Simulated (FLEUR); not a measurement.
Input and output of a self-consistent single point for Rb3Zn (I4/mmm, 4 atoms in the cell) (FLEUR).

Level of theory: LDA (Vosko-Wilk-Nusair), all-electron FLAPW (FLEUR), scalar-relativistic valence.

The change in words: lattice scaled by 0.98. Reference geometry:
```yaml
crystal:
  lattice:
    - [-3.13969, 3.13969, 6.31754]
    - [3.13969, -3.13969, 6.31754]
    - [3.13969, 3.13969, -6.31754]
  atoms:
    - { symbol: Rb, position: [0.75000, 0.25000, 0.50000] }
    - { symbol: Rb, position: [0.25000, 0.75000, 0.50000] }
    - { symbol: Rb, position: [0.50000, 0.50000, 0.00000] }
    - { symbol: Zn, position: [0.00000, 0.00000, 0.00000] }
```

Reference input (self-consistent single point, DFT, LDA (Vosko-Wilk-Nusair), all-electron FLAPW (FLEUR), scalar-relativistic valence): Kmax = 3.8 1/bohr; GmaxXC = 15.2 1/bohr; xcFunctional = vwn; jspins = 1; l_soc = F; mode = gauss; fermiSmearingEnergy = 0.00999582 Htr; mesh (inpgen div1-3) = 5 5 5; inpgen gamma flag = false; Gmax = 15.2 1/bohr; numbands = 0; maxIterBroyd = 15. This run's input differs from it in these lines:

```diff
@@ -3,6 +3,6 @@
 &input film=f /
--0.4065995657 0.4065995657 0.8181403219
-0.4065995657 -0.4065995657 0.8181403219
-0.4065995657 0.4065995657 -0.8181403219
-14.5921312188
+-0.4065995612 0.4065995612 0.8181403264
+0.4065995612 -0.4065995612 0.8181403264
+0.4065995612 0.4065995612 -0.8181403264
+14.3002878232
 1.0 1.0 1.0
@@ -46,5 +46,5 @@
          <bravaisMatrix>
-            <row-1>   -5.9331542162014923     5.9331542162014923    11.9384109325560708</row-1>
-            <row-2>    5.9331542162014923    -5.9331542162014923    11.9384109325560708</row-2>
-            <row-3>    5.9331542162014923     5.9331542162014923   -11.9384109325560708</row-3>
+            <row-1>   -5.8144907539468234     5.8144907539468234    11.6996421472867933</row-1>
+            <row-2>    5.8144907539468234    -5.8144907539468234    11.6996421472867933</row-2>
+            <row-3>    5.8144907539468234     5.8144907539468234   -11.6996421472867933</row-3>
          </bravaisMatrix>
```

Log, with long lists cut:

```
 Iteration:     1   Distance:       1.42357557 me/bohr^3
 Iteration:     2   Distance:       1.31432345 me/bohr^3
 Iteration:     3   Distance:       0.53504652 me/bohr^3
 Iteration:     4   Distance:       0.40474034 me/bohr^3
 Iteration:     5   Distance:       0.31217053 me/bohr^3
   [... 8 lines left out ...]
 Iteration:    14   Distance:       0.00002027 me/bohr^3
 Iteration:    15   Distance:       0.00001923 me/bohr^3
 Iteration:    16   Distance:       0.00001742 me/bohr^3
 Iteration:    17   Distance:       0.00000676 me/bohr^3
 Run finished successfully
 Stop message:
   Structural relaxation: Done

[file out, last iteration]
             iter=     18
[...]
          total density-effective poten   -1.7292945024E+04
          total charge density-energy d   -3.6065953629E+02
 Updated energy parameters for spin:           1
[...]
 fermi energy and band-weighting factors:

[...]
FERMIE:
          first approx. to ef    (T=0)  :   0.086949 htr   (energy of the highest occ. eigenvalue)
          number of occ. states  (T=0)  :        350
          first approx. to seigv (T=0)  : -14.435108 htr
          sum of weights of occ. states :  19.512000
          sum of semicore charge        :   0.000000 e
          fermi energy=   0.08724 har   work function=  -2.37391 ev
          number of valence electrons=  39.00000
     band-weighting factor for spin=    1
   [... lines left out ...]
          total moment                 =     0.00000
 Direct bandgap for spin            1 :    9.5891996150997694E-003  Htr
 ---->    free energy=                    -10727.2822885740 htr
   [... lines left out ...]
 TOTAL FORCE FOR ATOM TYPE=  1  X=  5.814   Y=  0.000   Z= -5.850
                       FX_TOT= 0.000000 FY_TOT= 0.000000 FZ_TOT= 0.000000
 TOTAL FORCE FOR ATOM TYPE=  2  X=  0.000   Y=  0.000   Z= 11.700
                       FX_TOT= 0.000000 FY_TOT= 0.000000 FZ_TOT= 0.000000
 TOTAL FORCE FOR ATOM TYPE=  3  X=  0.000   Y=  0.000   Z=  0.000
                       FX_TOT= 0.000000 FY_TOT= 0.000000 FZ_TOT= 0.000000
 Structural relaxation: Done
```

The run converged in 17 iterations. FLEUR gives forces in its relaxation mode, with a further iteration, so its stop message speaks of a relaxation. 

The starting cell comes from a database of computed structures (which also holds hypothetical and non-ambient phases and stackings), without a prior relaxation at this level. For this run, on top of that: lattice scaled by 0.98. Values depend on the basis (sphere radii, cutoffs, local orbitals), which need not be converged. The log's line on a gap gives a spacing of levels on this mesh, which the program prints for metals too. Its "free energy" is here the internal energy, since the program sets TS to 0 in the mode gauss, and its "work function" is only the Fermi energy with its sign turned, as a bulk cell has no vacuum level.

These are the values that this program gave, and no reference: the default basis lacks the next d shell.

Cost on one core of a shared machine: roughly 9 min.
